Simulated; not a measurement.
Levels about the gap of amorphous zirconia (Zr24O48) (72 atoms in a cell of 904 Å³, 5.43 g/cm³; zone centre alone, so wide bands show as single levels with stretches between that a denser mesh fills), at the geometry that PBE relaxed, where it gives 0.0 GPa on a denser mesh. The participation number counts the atoms over which a state spreads; weights are charges in smoothed Voronoi cells. The levels come from a single point, so bond lengths are those of that geometry. Method of the levels: PBE, scalar-relativistic without spin-orbit coupling. Sampling: the zone centre alone; Fermi-Dirac width 0.02 eV; no spin polarisation. At PBE the levels at the filled edge of the gap each spread over many atoms: they are at most a weakly localised band tail, not defect states on single atoms.

The cell was made by melting and quenching with the CHGNet potential and then relaxed with DFT. O atoms were pushed apart under 1.9 Å during the dynamics, to hinder bonds among them. The hot cell started wider than the set density and was brought back towards it in steps. It is the lowest in DFT energy of 2 quenches. It is a model cell: composition and starting density were chosen by hand, and all elements were melted together. No dispersion term was used. Its density started from a set value of 5.24 and ended at 5.43 g/cm³. The simulated quench (nominally 73 K/ps over its main leg) is rapid and tends to freeze in more defects than a deposited or slowly cooled glass has. A cell of this size samples the disorder only roughly. Volume and shape were free in the relaxation.

```json
[
 {"E - E(highest filled), eV": "-0.35", "filling": "filled", "participation number": "23.4", "largest on": "O, 3 neighbours", "weight O": "0.94", "weight Zr": "0.06"},
 {"E - E(highest filled), eV": "-0.33", "filling": "filled", "participation number": "30.6", "largest on": "O, 3 neighbours", "weight O": "0.94", "weight Zr": "0.06"},
 {"E - E(highest filled), eV": "-0.30", "filling": "filled", "participation number": "27.9", "largest on": "O, 3 neighbours", "weight O": "0.95", "weight Zr": "0.05"},
 {"E - E(highest filled), eV": "-0.25", "filling": "filled", "participation number": "28.5", "largest on": "O, 4 neighbours", "weight O": "0.95", "weight Zr": "0.05"},
 {"E - E(highest filled), eV": "-0.13", "filling": "filled", "participation number": "13.7", "largest on": "O, 3 neighbours", "weight O": "0.95", "weight Zr": "0.05"},
 {"E - E(highest filled), eV": "-0.10", "filling": "filled", "participation number": "19.6", "largest on": "O, 3 neighbours", "weight O": "0.95", "weight Zr": "0.05"},
 {"E - E(highest filled), eV": "0.00", "filling": "filled", "participation number": "12.3", "largest on": "O, 4 neighbours", "weight O": "0.96", "weight Zr": "0.04"},
 {"E - E(highest filled), eV": "3.58", "filling": "empty", "participation number": "21.6", "largest on": "Zr, 7 neighbours", "weight O": "0.35", "weight Zr": "0.65"},
 {"E - E(highest filled), eV": "3.61", "filling": "empty", "participation number": "16.9", "largest on": "Zr, 7 neighbours", "weight O": "0.36", "weight Zr": "0.64"},
 {"E - E(highest filled), eV": "3.71", "filling": "empty", "participation number": "27.3", "largest on": "Zr, 7 neighbours", "weight O": "0.35", "weight Zr": "0.65"},
 {"E - E(highest filled), eV": "3.89", "filling": "empty", "participation number": "34.5", "largest on": "Zr, 6 neighbours", "weight O": "0.34", "weight Zr": "0.66"},
 {"E - E(highest filled), eV": "3.90", "filling": "empty", "participation number": "26.8", "largest on": "Zr, 7 neighbours", "weight O": "0.33", "weight Zr": "0.67"},
 {"E - E(highest filled), eV": "3.97", "filling": "empty", "participation number": "26.3", "largest on": "Zr, 6 neighbours", "weight O": "0.34", "weight Zr": "0.66"},
 {"E - E(highest filled), eV": "3.99", "filling": "empty", "participation number": "29.7", "largest on": "Zr, 6 neighbours", "weight O": "0.34", "weight Zr": "0.66"}
]
```

Most localised among these is the filled level at +0.00 eV, which still spreads over 12.3 atoms by its participation number. Its largest weight is on an O atom with 4 neighbours (Zr 2.10 Å, Zr 2.15 Å, Zr 2.20 Å, Zr 2.80 Å).
